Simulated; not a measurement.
The decay constant κ of evanescent states in the gap governs leakage through a thin film.

Here is the system:

```yaml
crystal:
  lattice:
    - [4.26499, 0.00000, 0.00000]
    - [0.00000, 11.84190, 0.11919]
    - [0.00000, 1.31178, 3.77668]
  atoms:
    - { symbol: Sn, position: [0.61279, 0.38171, 0.86829] }
    - { symbol: Sn, position: [0.38721, 0.61829, 0.13171] }
    - { symbol: Sn, position: [0.11279, 0.11829, 0.63171] }
    - { symbol: Sn, position: [0.88721, 0.88171, 0.36829] }
    - { symbol: S, position: [0.97470, 0.64699, 0.60301] }
    - { symbol: S, position: [0.02530, 0.35301, 0.39699] }
    - { symbol: S, position: [0.47470, 0.85301, 0.89699] }
    - { symbol: S, position: [0.52530, 0.14699, 0.10301] }
```

The cell was relaxed by PBE-D3(BJ); by r2SCAN it stands under a pressure of 1.2 GPa.

Transport runs along the normal of the first two printed cell vectors.

The gap is the functional's own. No spin-orbit coupling. Mid-gap values are those at the computed energy nearest the middle.

### Question
Predict the band gap and the smallest decay constant κ at mid-gap from r2SCAN.

### Answer
Gap 0.96 eV on a 8×8×8 mesh; κ = 0.097 1/Å, at (0.000, 0.250) of the in-plane reciprocal vectors. At the zone centre the slowest state has κ = 0.16 1/Å.
